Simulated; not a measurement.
The parent structure is WS$_{2}$ in the 2H-MoS2 type structure (space group P6_3/mmc, No. 194; a = 3.154 Å, c = 12.141 Å; layered, stacked along the Cartesian z axis). Axes: x lies along a and z along c of the hexagonal cell.

Method: DFT with PBE-D3(BJ), PAW potentials and a 420 eV plane-wave cutoff, scalar-relativistic without spin-orbit coupling, earlier PAW set.

Strains are applied to the cell and any free atomic positions relax; under stress the whole cell relaxes.

One change was made to it. Results:

```json
[
 {"quantity": "smallest direct gap", "base": "1.83 eV", "after": "1.94 eV"},
 {"quantity": "valence-band top at Γ (three highest levels, from the VBM)", "base": "0.00, -1.30, -1.42 eV", "after": "0.00, -1.33, -1.46 eV"},
 {"quantity": "band gap", "base": "0.88 eV", "after": "0.92 eV"}
]
```

Task: What was done to the base?
(A) uniaxial strain ε_yy = +0.93 %
(B) uniaxial stress, 8 GPa tension along x
(C) strain tensor (xx, yy, zz, yz, xz, xy) = (−1.23, −0.21, +0.67, +0.41, −0.79, +1.04) %

Result: C, strain tensor (xx, yy, zz, yz, xz, xy) = (−1.23, −0.21, +0.67, +0.41, −0.79, +1.04) %. For comparison, the band gap in the other runs: uniaxial stress, 8 GPa tension along x gives 0.88 eV; uniaxial strain ε_yy = +0.93 % gives 0.88 eV.

Spin-orbit coupling, missing from the scalar runs, can matter with W. Beyond what the load breaks, stability against distortions was not tested.
